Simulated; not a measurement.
Consider HfS3 (space group P2_1/m, No. 11; a cell from a computed database, its experimental status unchecked; layered, stacked along the Cartesian z axis).

```xyz
8
Lattice="5.1034 0.0000 0.0000 0.0000 3.5959 0.0000 -1.1624 0.0000 8.9112" Properties=species:S:1:pos:R:3 pbc="T T T"
Hf     0.6937     2.6969     5.8345
Hf     3.2474     0.8990     3.0767
S      4.2770     2.6969     1.5140
S     -0.3360     0.8990     7.3973
S      0.6937     0.8990     3.9805
S      3.2473     2.6969     4.9308
S      1.7438     0.8990     7.3755
S      2.1972     2.6969     1.5357
```

Cartesian axes are those of the cell as printed.

All numbers come from r2SCAN+rVV10, PAW, 500 eV (no spin-orbit coupling).

Strains are applied to the cell and any free atomic positions relax; under stress the whole cell relaxes.

One change was made to it. Results:

```json
[
 {"quantity": "width of the top valence band", "base": "1.12 eV", "after": "1.42 eV"},
 {"quantity": "band gap", "base": "1.42 eV", "after": "1.07 eV"}
]
```

Task: Name the change that was made.
(A) uniaxial strain ε_xx = −0.69 %
(B) uniaxial stress, 2 GPa compression along x
(C) isotropic strain −2.90 %

Result: C, isotropic strain −2.90 %. For comparison, the band gap in the other runs: uniaxial stress, 2 GPa compression along x gives 1.40 eV; uniaxial strain ε_xx = −0.69 % gives 1.41 eV.

Spin-orbit coupling, missing from the scalar runs, can matter with Hf. Stability under load was not tested beyond the relaxation.
